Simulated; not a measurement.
Start of a relaxation of (GaP)7/(CdO)7 wurtzite (11-20) superlattice on CdO (GaP and CdO held in this type, which need not be the stable form):

```
CELL_PARAMETERS angstrom
      6.35655     0.00000     0.00000
      0.00000     5.79656     0.00000
      0.00000     0.00000    27.04743
ATOMIC_POSITIONS crystal
  Ga 0.00000 0.00000 0.00000
  P  0.00000 0.37600 0.00000
  Ga 0.66667 0.50000 0.00000
  P  0.66667 0.87600 0.00000
  Ga 0.50000 0.00000 0.07501
  P  0.50000 0.37600 0.07501
  Ga 0.16667 0.50000 0.07501
  P  0.16667 0.87600 0.07501
  Ga 0.00000 0.00000 0.15003
  P  0.00000 0.37600 0.15003
  Ga 0.66667 0.50000 0.15003
  P  0.66667 0.87600 0.15003
  Ga 0.50000 0.00000 0.22504
  P  0.50000 0.37600 0.22504
  Ga 0.16667 0.50000 0.22504
  P  0.16667 0.87600 0.22504
  Ga 0.00000 0.00000 0.30006
  P  0.00000 0.37600 0.30006
  Ga 0.66667 0.50000 0.30006
  P  0.66667 0.87600 0.30006
  Ga 0.50000 0.00000 0.37507
  P  0.50000 0.37600 0.37507
  Ga 0.16667 0.50000 0.37507
  P  0.16667 0.87600 0.37507
  Ga 0.00000 0.00000 0.45009
  P  0.00000 0.37600 0.45009
  Ga 0.66667 0.50000 0.45009
  P  0.66667 0.87600 0.45009
  Cd 0.50000 0.00000 0.52151
  O  0.50000 0.37600 0.52151
  Cd 0.16667 0.50000 0.52151
  O  0.16667 0.87600 0.52151
  Cd 0.00000 0.00000 0.58936
  O  0.00000 0.37600 0.58936
  Cd 0.66667 0.50000 0.58936
  O  0.66667 0.87600 0.58936
  Cd 0.50000 0.00000 0.65720
  O  0.50000 0.37600 0.65720
  Cd 0.16667 0.50000 0.65720
  O  0.16667 0.87600 0.65720
  Cd 0.00000 0.00000 0.72504
  O  0.00000 0.37600 0.72504
  Cd 0.66667 0.50000 0.72504
  O  0.66667 0.87600 0.72504
  Cd 0.50000 0.00000 0.79289
  O  0.50000 0.37600 0.79289
  Cd 0.16667 0.50000 0.79289
  O  0.16667 0.87600 0.79289
  Cd 0.00000 0.00000 0.86073
  O  0.00000 0.37600 0.86073
  Cd 0.66667 0.50000 0.86073
  O  0.66667 0.87600 0.86073
  Cd 0.50000 0.00000 0.92857
  O  0.50000 0.37600 0.92857
  Cd 0.16667 0.50000 0.92857
  O  0.16667 0.87600 0.92857
```

These are PBE (plane waves to 420 eV, PAW) values and carry that method's errors. No spin–orbit coupling. Its k-point mesh 5×5×1, Fermi–Dirac width 0.01 eV.

Held fixed: cell quantities a, b, angles; free forces relaxed under 0.02 eV/Å.

Task: What does it relax into, and how much energy is released?

Result: The energy falls by 3.819 eV, and the end has space group Pmc2_1, which the start had and the run cannot lower.

```
CELL_PARAMETERS angstrom
      6.35655     0.00000     0.00000
      0.00000     5.79656     0.00000
      0.00000     0.00000    27.14056
ATOMIC_POSITIONS crystal
  Ga 0.01305 0.96595 0.99430
  P  0.00500 0.35935 0.00069
  Ga 0.65362 0.46595 0.99430
  P  0.66166 0.85935 0.00069
  Ga 0.50598 0.96346 0.07514
  P  0.51006 0.35762 0.07241
  Ga 0.16069 0.46346 0.07514
  P  0.15661 0.85762 0.07241
  Ga 0.00224 0.96416 0.14821
  P  0.01329 0.35784 0.15048
  Ga 0.66442 0.46416 0.14821
  P  0.65337 0.85784 0.15048
  Ga 0.49851 0.96577 0.22504
  P  0.51652 0.35918 0.22504
  Ga 0.16815 0.46577 0.22504
  P  0.15014 0.85918 0.22504
  Ga 0.00224 0.96416 0.30187
  P  0.01329 0.35784 0.29961
  Ga 0.66442 0.46416 0.30187
  P  0.65337 0.85784 0.29961
  Ga 0.50598 0.96346 0.37495
  P  0.51006 0.35762 0.37768
  Ga 0.16069 0.46346 0.37495
  P  0.15661 0.85762 0.37768
  Ga 0.01305 0.96595 0.45578
  P  0.00500 0.35935 0.44940
  Ga 0.65362 0.46595 0.45578
  P  0.66166 0.85935 0.44940
  Cd 0.48301 0.01560 0.52348
  O  0.52458 0.40088 0.51834
  Cd 0.18366 0.51560 0.52348
  O  0.14208 0.90088 0.51834
  Cd 0.98622 0.02442 0.58943
  O  0.01306 0.40826 0.59036
  Cd 0.68045 0.52442 0.58943
  O  0.65360 0.90826 0.59036
  Cd 0.49261 0.02527 0.65852
  O  0.50789 0.41105 0.65607
  Cd 0.17406 0.52527 0.65852
  O  0.15877 0.91105 0.65607
  Cd 0.99621 0.02281 0.72504
  O  0.00397 0.40851 0.72504
  Cd 0.67046 0.52281 0.72504
  O  0.66270 0.90851 0.72504
  Cd 0.49261 0.02527 0.79156
  O  0.50789 0.41105 0.79402
  Cd 0.17406 0.52527 0.79156
  O  0.15877 0.91105 0.79402
  Cd 0.98622 0.02442 0.86066
  O  0.01306 0.40826 0.85973
  Cd 0.68045 0.52442 0.86066
  O  0.65360 0.90826 0.85973
  Cd 0.48301 0.01560 0.92660
  O  0.52458 0.40088 0.93175
  Cd 0.18366 0.51560 0.92660
  O  0.14208 0.90088 0.93175
```
